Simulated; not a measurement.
The parent structure is ZnS in the zinc blende structure (space group F-43m, No. 216; a = 5.443 Å). Axes: x, y, z lie along the cube axes.

(Cell as relaxed with PBE.)

Levels (PAW): PBE (420 eV, scalar-relativistic without spin-orbit coupling); r2SCAN (500 eV, scalar-relativistic without spin-orbit coupling).

Each level relaxes its own structure.

```csv
base,PBE,r2SCAN
volume per atom,20.16 Å³,19.56 Å³
lattice parameter a,10.287 bohr,10.184 bohr
band gap,2.02 eV,2.70 eV
```

It is then changed as follows: compressive biaxial strain of 1.25 % in the plane normal to [001], as in epitaxy on a mismatched substrate; the out-of-plane cell vector and the atoms relax.

```csv
quantity,PBE,r2SCAN
mean in-plane stress (compression positive),+1.2 GPa,___
ratio −ε⊥/ε∥,1.14,___
electron mass,0.17 mₑ (at Γ),___
```

### Question
Given the PBE results, estimate those of r2SCAN.

### Answer

- mean in-plane stress (compression positive), r2SCAN: +1.2 GPa
- ratio −ε⊥/ε∥, r2SCAN: 1.18
- electron mass, r2SCAN: 0.19 mₑ (at Γ)

PBE's ratio −ε⊥/ε∥ lies 0.031 below r2SCAN's; the two agree on the in-plane stress. Neither level is exact; r2SCAN is the comparison here, not a measurement.

Masses are band curvatures over ±0.01 Å⁻¹ around the edge. Whether these cells are dynamically stable was not tested.
